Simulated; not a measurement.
Starting structure for a constructed model of the (111) surface of fcc Cu, p(2x2) surface alloy, Ga on one Cu site of the top plane (bottom of the slab: a bare face, its two planes held).

```yaml
crystal:
  lattice:
    - [5.13360, 0.00000, 0.00000]
    - [-2.56680, 4.44582, 0.00000]
    - [0.00000, 0.00000, 26.50000]
  atoms:
    - { symbol: Cu, position: [0.16667, 0.83333, 0.30257] }
    - { symbol: Cu, position: [0.16667, 0.33333, 0.30257] }
    - { symbol: Cu, position: [0.66667, 0.83333, 0.30257] }
    - { symbol: Cu, position: [0.66667, 0.33333, 0.30257] }
    - { symbol: Cu, position: [0.33333, 0.66667, 0.38165] }
    - { symbol: Cu, position: [0.33333, 0.16667, 0.38165] }
    - { symbol: Cu, position: [0.83333, 0.66667, 0.38165] }
    - { symbol: Cu, position: [0.83333, 0.16667, 0.38165] }
    - { symbol: Cu, position: [0.50000, 0.50000, 0.46074] }
    - { symbol: Cu, position: [0.50000, 0.00000, 0.46074] }
    - { symbol: Cu, position: [0.00000, 0.50000, 0.46074] }
    - { symbol: Cu, position: [0.00000, 0.00000, 0.46074] }
    - { symbol: Cu, position: [0.66667, 0.33333, 0.53983] }
    - { symbol: Cu, position: [0.66667, 0.83333, 0.53983] }
    - { symbol: Cu, position: [0.16667, 0.33333, 0.53983] }
    - { symbol: Cu, position: [0.16667, 0.83333, 0.53983] }
    - { symbol: Cu, position: [0.83333, 0.16667, 0.61891] }
    - { symbol: Cu, position: [0.83333, 0.66667, 0.61891] }
    - { symbol: Cu, position: [0.33333, 0.16667, 0.61891] }
    - { symbol: Cu, position: [0.33333, 0.66667, 0.61891] }
    - { symbol: Ga, position: [0.00000, 0.00000, 0.69743] }
    - { symbol: Cu, position: [0.00000, 0.50000, 0.69743] }
    - { symbol: Cu, position: [0.50000, 0.00000, 0.69743] }
    - { symbol: Cu, position: [0.50000, 0.50000, 0.69743] }
```

Level of theory: PBE (plane waves to 420 eV, PAW).

Model: 24-atom slab, 10.5 Å thick at the start (thin: gaps and levels are the slab's own), 9x9x1 mesh, Fermi-Dirac 0.1 eV, dipole correction, 8 atoms held, the rest relaxed; held to the start's symmetry, so lower structures may exist; no spin, no spin-orbit, no U. Held atoms (counted from 1): 1, 2, 3, 4, 5, 6, 7, 8.

**Question.** Which atoms move most when this structure relaxes, how far, and what energy is gained?

**Answer.** the energy falls by 0.076 eV. It is one candidate, not shown to be the stable structure of the face. Moves over a fifth of the largest (Å, atoms counted from 1):

| atom | Δx | Δy | Δz |
|---|---|---|---|
| Ga21 | 0.00 | 0.00 | 0.21 |

Path of the relaxation:

| step | E − E_final (eV) | largest force component (eV/Å) |
|---|---|---|
| 1 | 0.076 | 0.707 |
| 2 | 0.038 | 0.468 |
| 3 | 0.003 | 0.102 |
| 4 | 0.000 | 0.003 |
| 5 | 0.000 | 0.002 |
